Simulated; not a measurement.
**What Na → Y does to Na**

Base system: Na in the bcc (W type) structure (space group Im-3m, No. 229; a = 4.222 Å).

It is then changed as follows: full substitution Na → Y; the structure is relaxed again.

Method: r2SCAN (PAW, no spin-orbit coupling), earlier PAW set. Settings: 16×16×16 k-points, 0.05 eV Fermi–Dirac smearing.

The volume per atom shrinks by 4.02 Å³ to 33.62 Å³ and the space group remains Im-3m (No. 229). The shortest interatomic distance decreases by 0.255 bohr (6.910 bohr → 6.655 bohr) and the band gap stays zero.

Final structure:

```
Y
1.0
   -2.03317     2.03317     2.03317
    2.03317    -2.03317     2.03317
    2.03317     2.03317    -2.03317
Y
1
Direct
  0.00000   0.00000   0.00000
```

Stability against distortions was not tested. Yttrium is hcp at ambient conditions; the bcc form relaxed here is known only at high temperature, just below melting. The final runs are not spin-polarised. Y has a high density of states at the Fermi level and may be magnetic at this level.
